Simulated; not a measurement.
SrTe under a change: uniaxial strain ε_zz = +1.00 %

Consider SrTe in the rock salt structure (space group Fm-3m, No. 225; a = 6.607 Å). Axes: x, y, z lie along the cube axes.

It is then changed as follows: uniaxial strain ε_zz = +1.00 %, all other strain components held at zero; the atoms relax in the strained cell.

Level of theory: DFT with PBEsol, PAW potentials and a 420 eV plane-wave cutoff, no spin-orbit coupling. Settings: 9×9×9 k-points, 0.05 eV Fermi–Dirac smearing.

| quantity | base | changed | shift |
|---|---|---|---|
| volume per atom | 36.05 Å³ | 36.41 Å³ | +0.36 Å³ |
| space group | Fm-3m (No. 225) | I4/mmm (No. 139) | – |
| shortest interatomic distance | 3.303 Å | 3.303 Å | 0.000 Å |
| energy relative to the base (free energy F) | 0 meV/atom | +0.9 meV/atom | +0.9 meV/atom |
| pressure (mean of the normal stresses, compression positive) | 0.00 GPa | -0.34 GPa | -0.34 GPa |
| band gap | 1.57 eV | 1.59 eV | +0.02 eV |
| gap character | – | indirect, Γ → X | – |
| smallest direct gap | 2.33 eV | 2.33 eV | 0.00 eV |
| electron mass | 1.3 mₑ along k, 0.24 mₑ across (at X) | 1.3 mₑ along k, 0.25 mₑ across (at X) | – |
| valence-band top at Γ (three highest levels, from the VBM) | 0.00, 0.00, 0.00 eV | 0.00, 0.00, -0.01 eV | – |
| valley order (the lowest conduction-band minima on the path, energy above the VBM, named in the base's zone) | X along ⟨100⟩ 1.57 eV; Γ 2.82 eV | X along [100] 1.59 eV; X along [001] 1.59 eV; Γ 2.77 eV | – |
| stress (xx, yy, zz, yz, xz, xy; compression positive) | – | (-0.10, -0.10, -0.81, 0.00, 0.00, 0.00) GPa | – |

Cost of the whole job for the changed cell (relaxation, final SCF and bands): about 20 core-seconds (a rough figure).

With Te present, leaving out spin-orbit coupling can change the band edges. Masses are band curvatures over ±0.01 Å⁻¹ around the edge. Along k means along the line from Γ to the band edge. Stability against distortions was not tested. k-point labels follow each cell's own Brillouin zone.
